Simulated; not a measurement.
Abridged output:

```
Pseudopotential: Li, paw, valence charge 3
Pseudopotential: V, paw, valence charge 13
Pseudopotential: O, paw, valence charge 6
Crystal: 10 atoms, lattice volume = 96.058 Å³
Basis set: ecut = 420 eV, 1881 PW (Γ), exchange–correlation on 80×80×80 points (8 copies of the dense FFT grid, shifted against one another)
Bands: 44, of which v1, the nominal top of the filled ones, is band 34 counted from 1 (33 counted from 0)
Symmetry: 6 space group operations
k-points: 90 of 512
Functional: x = pbesol(κ = 0.804, μ = 0.12345679012345678), c = pbesol(β = 0.046)
SCF iter   1: F=—  HF=-9550.160293 eV  |F-HF|=—  |Δ(HF+E_count)|=         —  Δρ=1.86e-2  dr2=2.85e-1  ethr=1.77e-3  ⟨swp⟩=6.7  Hψ=15223  notcnv=0
SCF iter   2: F=—  HF=-9550.142154 eV  |F-HF|=—  |Δ(HF+E_count)|=   1.81e-2  Δρ=1.62e-2  dr2=2.81e-1  ethr=4.19e-4  ⟨swp⟩=2.0  Hψ=6599  notcnv=0  defer=360
SCF 1 converged in 10 iterations: F = -9550.106948 eV  dr2 = 5.84e-10
SCF converged after 10 iterations
Free energy (F): -9550.106948 eV
Internal energy: -9550.106948 eV  (E = F + TS)
E sigma→0 (E₀):  -9550.106948 eV
Fermi energy:    7.377499 eV
--- Forces (eV/Å), atoms counted from 1 ---
  atom   1  Li    -0.00000000     0.00000000     0.00003695
  atom   2  Li     0.00000000    -0.00000000    -0.00003695
  atom   3  V      0.00000000    -0.00000000    -0.00028697
  atom   4  V      0.00000000     0.00000000     0.00028697
  atom   5  O      0.00006169     0.00013903    -0.00014417
  atom   6  O     -0.00006169    -0.00013903     0.00014417
  atom   7  O      0.00008956    -0.00012294    -0.00014417
  atom   8  O     -0.00008956     0.00012294     0.00014417
  atom   9  O     -0.00015125    -0.00001609    -0.00014417
  atom  10  O      0.00015125     0.00001609     0.00014417
--- Stress (GPa, compression-positive) ---
       -0.004849       0.000001      -0.000000
       -0.000001      -0.004849       0.000000
       -0.000000       0.000000       0.008810
  P = ⅓ Tr σ = -0.0003 GPa (-0.003 kbar)
```

Task: What was computed, and what are the main results?

Result: LiVO₃ (space group R-3, No. 148), 10 atoms in the cell, with plane-wave PAW DFT at the PBEsol level (420 eV), no spin-orbit coupling. The last SCF converged to F = -9550.106948 eV, or -955.0107 eV per atom, at a pressure of 0.00 GPa. The total energy compares only with runs of the same code, potentials and settings.

This is a hypothetical phase, made by putting V in place of Nb in an R-3 cell of LiNbO₃, and not the monoclinic chain structure of real LiVO₃. It was relaxed in the symmetry of its start and not tested for stability. The relaxation before this run started with moments on V, which were lost, as expected for V⁵⁺ with its empty d shell. No Hubbard U is applied, and the spin state is the run's own (LiVO3 without spin polarisation).
